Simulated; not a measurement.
Consider interstitial Cu in BeSe (F-43m), charge state +1. Method: PBE, PAW (plane waves to 420 eV).

Settings: 64 host sites, the relaxed PBE lattice, the Γ point alone, smearing 0.01 eV, spin-restricted, no image-charge correction. No zero-point or tunnelling terms. The charge state is imposed; whether it is stable for some Fermi level was not computed. Sites that were not tried may lie lower.

Barriers: single points on a 2×2×2 k-point mesh shifted by half a step at the bands' geometries.

The step: Cu moves alone to another site; the atom moves 2.25 Å along (-0.25, -0.25, 0.25) of the unit cell; the moving atom starts with neighbours 4 Be at 2.34; 6 Se at 2.63 Å and ends with Be at 2.63, 4 Be at 2.64, Be at 2.65; 4 Se at 2.36 Å.

**Question.** Give the migration barrier of this step at the level PBE, PAW.

**Answer.** 0.36 eV forward and 0.12 eV backward. At the saddle the moving atom has neighbours Be at 2.34, 2 Be at 2.36; 2 Se at 2.29, Se at 2.29, Se at 2.94 Å. The check of the saddle point's order was inconclusive, and it lies on a symmetry element of the cell, where a band can be held.
